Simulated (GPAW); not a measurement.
# Short convergence ladders for BaGaSnH (P3m1, 4 atoms in the cell)

```yaml
crystal:
  lattice:
    - [4.63239, 0.00000, 0.00000]
    - [-2.31619, 4.01176, 0.00000]
    - [0.00000, 0.00000, 5.42507]
  atoms:
    - { symbol: Ba, position: [0.33333, 0.66667, 0.00907] }
    - { symbol: Ga, position: [0.00000, 0.00000, 0.41329] }
    - { symbol: Sn, position: [0.66667, 0.33333, 0.54075] }
    - { symbol: H, position: [0.00000, 0.00000, 0.08981] }
```

Base method: LDA (Perdew-Wang 92), GPAW PAW datasets LDA (gpaw-data 1.0.1) (plane waves; GPAW).

Base settings: mode = pw; ecut = 800 eV; xc = LDA; kpts = 3 3 2; mesh shift (steps) = 0 0 0; occupations.name = fermi-dirac; occupations.width = 0.1 eV; nbands = -4; convergence.density = 1e-05 e/electron; convergence.bands = -2.

The count of work is k-points × plane waves × bands × iterations; it is no time. 

**Shifted k-point meshes**

In this ladder: kpts_shift = 0.5 0.5 0.5; nbands = -8; convergence.bands = default.

Only quantities that move along the ladder and can be compared are tabulated.

```csv
kpts,free energy less the last step's (meV/atom),pressure (GPa),largest difference of a force vector from the last step's (eV/Å),count of work / last
2 2 1,-213.41,-4.61,0.172,0.029
3 3 2,-10.26,-4.00,0.070,0.094
4 4 3,-3.73,-3.98,0.014,0.29
6 6 5,-0.52,-3.95,0.002,0.82
7 7 5,0.00,-3.96,0.000,1.0
```

Coarsest kpts that holds the pressure within 0.5 GPa of the last step, with all finer ones: 3 3 2, at 0.094 of the last step's count of work; the step before is off by 0.65 GPa.

Coarsest kpts that holds the forces within 0.02 eV/Å of the last step, with all finer ones: 4 4 3, at 0.29 of the last step's count of work; the step before is off by 0.070 eV/Å.

Coarsest kpts that holds the free energy within 5 meV/atom of the last step, with all finer ones: 4 4 3, at 0.29 of the last step's count of work; the step before is off by 10 meV/atom.

**The k-point mesh at a smearing width of 0.3 eV**

In this ladder: occupations.width = 0.3 eV; nbands = -8; convergence.bands = default.

Only quantities that move along the ladder and can be compared are tabulated.

```csv
kpts,free energy less the last step's (meV/atom),pressure (GPa),largest difference of a force vector from the last step's (eV/Å),count of work / last
3 3 2,53.72,-3.18,0.073,0.034
5 5 4,3.88,-3.63,0.021,0.11
8 8 6,0.09,-3.68,0.004,0.27
9 9 7,0.01,-3.69,0.003,0.36
13 13 10,0.00,-3.69,0.000,1.0
```

Coarsest kpts that holds the free energy within 1 meV/atom of the last step, with all finer ones: 8 8 6, at 0.27 of the last step's count of work; the step before is off by 3.9 meV/atom.

Coarsest kpts that holds the pressure within 0.2 GPa of the last step, with all finer ones: 5 5 4, at 0.11 of the last step's count of work; the step before is off by 0.51 GPa.

Coarsest kpts that holds the forces within 0.01 eV/Å of the last step, with all finer ones: 8 8 6, at 0.27 of the last step's count of work; the step before is off by 0.021 eV/Å.

**The setting conv density**

Moved along: convergence.energy, convergence.eigenstates, nbands, convergence.bands.

The mesh stays at the base's, so the ladder's end is converged at best in this setting alone.

Only quantities that move along the ladder and can be compared are tabulated.

```csv
convergence.density,largest difference of a force vector from the last step's (eV/Å)
0.001 e/electron,0.017
0.0001 e/electron,0.011
1e-05 e/electron,0.000
1e-07 e/electron,0.000
```

Coarsest convergence.density that holds the forces within 0.01 eV/Å of the last step, with all finer ones: 1e-05 e/electron; the step before is off by 0.011 eV/Å.

On the base run: the starting cell comes from a database of computed structures (which also holds hypothetical and non-ambient phases and stackings), without a prior relaxation at this level. Its lattice was rescaled by up to half a per cent. One atom was moved a little off its site on purpose. In the base run, with a pressure of about -3 GPa the cell is away from its equilibrium volume at this level. Without a gap this mesh is coarse (it stands for a supercell whose shortest vector is 11 Å).

Left out of this page: 1 run of the series unsound by tests on forces, stress, charge or solver warnings.
